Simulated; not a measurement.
Antifluorite Rb₂S, relaxed (plane waves) with several semilocal functionals. Each gives its own volume and its own bulk modulus:

```json
[
 {"level": "LDA", "V0 (Å³/atom)": "35.480", "bulk modulus (GPa)": "20.79", "ln V0": "3.5690", "ln B0": "3.0345"},
 {"level": "PBEsol", "V0 (Å³/atom)": "37.652", "bulk modulus (GPa)": "17.61", "ln V0": "3.6284", "ln B0": "2.8685"},
 {"level": "PBE", "V0 (Å³/atom)": "40.050", "bulk modulus (GPa)": "15.66", "ln V0": "3.6901", "ln B0": "2.7511"}
]
```

### Question
Fit a straight line to ln B0 against ln V0. What does it predict for r²SCAN, whose volume is 39.094 Å³/atom?

### Answer
With x = ln V0 and y = ln B0: means 3.62917 and 2.88470; Σ(Δx Δy) = -0.01714, Σ(Δx²) = 0.007333, so the slope is -2.34. At x = 3.6660 the line gives y = 2.88470 + (-2.34) × (3.6660 − 3.62917) = 2.7985, or 16.42 GPa. The run with r²SCAN gives 17.51 GPa, +6.6 % from the line. The rows used scatter about it by up to 1.8 %, while the largest value lies 33 % above the smallest. For comparison, PBE's own equation of state has B′ = 4.4, the slope −d ln B/d ln V at a fixed functional; the two needn't agree, since functionals also differ at one volume.

The program's density-functional and Hartree–Fock values are scalar-relativistic unless marked +SOC, with PAW data made under PBE.

The program is a first-principles code.
